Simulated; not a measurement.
**A short convergence ladder for C (Cmme, 4 atoms in the cell)**

```
CELL_PARAMETERS angstrom
      1.23086    -2.13468     0.00000
      1.23086     2.13468     0.00000
      0.00000     0.00000     7.07132
ATOMIC_POSITIONS crystal
  C  0.58314 0.41686 0.75572
  C  0.41686 0.58314 0.24428
  C  0.91686 0.08314 0.75572
  C  0.08314 0.91686 0.24428
```

Base method: LDA (PW92), default PAW files made with PBE (plane waves).

Base settings: basis.ecutwfc = 30.9 Ry; kpoints.mp_grid.grid = 15 15 5; hamiltonian.xc = lda; hamiltonian.pseudopotentials = {kind: paw} (the program's default PAW files); scf.occupations.method = gaussian; scf.occupations.width = 0.0073 Ry.

Core times come from one kind of shared machine, to one figure; runs under 30 s give none.

**The force threshold of a relaxation**

On C (Cm, 4 atoms in the cell): one atom moved by 0.15 angstrom.

In this ladder: relax = atoms.

The mesh stays at the base's, so the ladder's end is converged at best in this setting alone.

Only quantities that move along the ladder and can be compared are tabulated.

| relax.f_tol | free energy less the last step's (meV/atom) | relaxation steps | core time / last (rough) |
|---|---|---|---|
| 0.2 eV/Å | 0.66 | 3 | 0.2 |
| 0.05 eV/Å | 0.66 | 4 | 0.2 |
| 0.02 eV/Å | 0.66 | 4 | 0.3 |
| 0.001 eV/Å | 0.00 | 16 | 1 |

Coarsest relax.f_tol that holds the free energy within 0.5 meV/atom: not settled: the last two steps still differ by 0.66 meV/atom, over half the tolerance, so the ladder does not show it.

Two neighbours can agree and both be off: 0.2 eV/Å and 0.05 eV/Å differ by 0.00 meV/atom in the free energy, yet lie about 0.66 meV/atom from the last step. The cell holds graphite-like layers shifted against each other by half a lattice vector, a saddle between two AB stackings. Forces against sliding are tiny there, so the looser runs stop near the saddle, while the tightest goes on to a lower energy, most likely by sliding the layers towards AB.

On the base run: the starting cell comes from a database of computed structures (which also holds hypothetical and non-ambient phases and stackings), without a prior relaxation at this level. Its lattice was rescaled by up to half a per cent. In the base run, with a pressure of about -6 GPa the cell is away from its equilibrium volume at this level.

Keys are those of the program.
